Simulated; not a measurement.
## Ta, alloy series

The reference is Ta in the bcc (W type) structure (space group Im-3m, No. 229; a = 3.305 Å).

The other end (x = 1) is Hf in the bcc (W type) structure (space group Im-3m, No. 229; a model cell): 22.16 Å³/atom, gap zero; this end may not be an ambient phase.

Hf replaces a fraction x of Ta; each row is one arrangement (x, atoms in the cell, starting space group or random), fully relaxed.

All numbers come from r2SCAN, no spin-orbit coupling.

Candidates:
(a) x(Hf) = 0.25, 4 atoms, Immm
(b) x(Hf) = 0.75, 4 atoms, Immm
(c) x(Hf) = 0.75, 4 atoms, P2/m

Notes on the quantities. deviation of the volume from the linear: Vegard-type) interpolation.

Order them by deviation of the volume from the linear, lowest first.

(a) x(Hf) = 0.25, 4 atoms, Immm (-0.7 %), (c) x(Hf) = 0.75, 4 atoms, P2/m (-0.2 %), (b) x(Hf) = 0.75, 4 atoms, Immm (+0.7 %)

Each cell is one ordered arrangement of few atoms, which overstates ordering effects compared with a random alloy. Stability against distortions was not tested. All final runs are without spin polarisation. An odd electron count without spin: HfTa3 and Hf3Ta. Under x(Hf) = 0.75, 4 atoms, Immm the cell changed shape so far that it is another structure. This is not the structure that Hf has at room temperature and ambient pressure.
